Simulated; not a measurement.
Take K$_{2}$S in the anti-fluorite structure (space group Fm-3m, No. 225; a = 7.336 Å) as the base. Axes: x, y, z lie along the cube axes.

Method: plane-wave PAW DFT at the PBEsol level (unnamed code 420 eV), no spin-orbit coupling.

Perturbation: every lattice vector is stretched by 2.00 %; the atoms relax in the strained cell.

Predict the stress tensor and what it implies for the stiffness.

Stress of the strained cell less that of the base (GPa, compression positive):
```
  -1.04    0.00    0.00
   0.00   -1.04    0.00
   0.00    0.00   -1.04
```

Then B = −ΔP/(ΔV/V₀) with ΔV/V₀ = 0.0612 gives secant stiffness values (nonlinear terms included at this strain): B ≈ 17 GPa.

As a check, the harmonic strain energy −½ V₀ Δσ:ε is 6.4 meV/atom; the computed energy rise is 6.9 meV/atom.

No phonon test of stability was made.
